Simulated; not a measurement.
Sr on the 1x1 (100) surface of rock-salt ZrN (cut with top plane N + Zr), one in a 2x2 cell, energies for each (42.2 Å²). Energies are against an atom of fcc Sr, without zero-point or thermal terms; each row is named by its start. No converged result for: 1 more start.

Host crystal: rock-salt ZrN, a metal or without a clear band gap (PBE).

All values below come from PBE (plane waves to 420 eV, PAW).

Model: 33-atom slab, 7.0 Å thick at the start under the adsorbate (thin: gaps and levels are the slab's own), 5x5x1 mesh, Fermi-Dirac 0.1 eV, dipole correction, 16 atoms held, the rest relaxed; each run with such symmetry as its start has; no spin, no spin-orbit, no U, no dispersion correction.

A negative adsorption energy means that the adsorbate is more stable on the surface than in its reference. Starts that drift may end in the same place. Heights count from the host atoms within 0.3 Å of the top one.

```tsv
starting site	E_ads (eV)	height (Å)	nearest host atom (Å)	bonded to	Δ work function (eV)	lateral drift (Å)
top N	0.44	2.74	N 2.62	N + 4 Zr	0.29	0.0
hollow N-N-Zr-Zr	[?]	[?]	N 3.45	2 Zr	[?]	0.0
bridge N-Zr (span 2.3 Å)	0.44	2.74	N 2.62	N + 4 Zr	0.29	1.2
```

Q: Complete the blanks.

A: 
- hollow N-N-Zr-Zr, E_ads (eV): 0.85
- hollow N-N-Zr-Zr, height (Å): 3.11
- hollow N-N-Zr-Zr, Δ work function (eV): 0.42
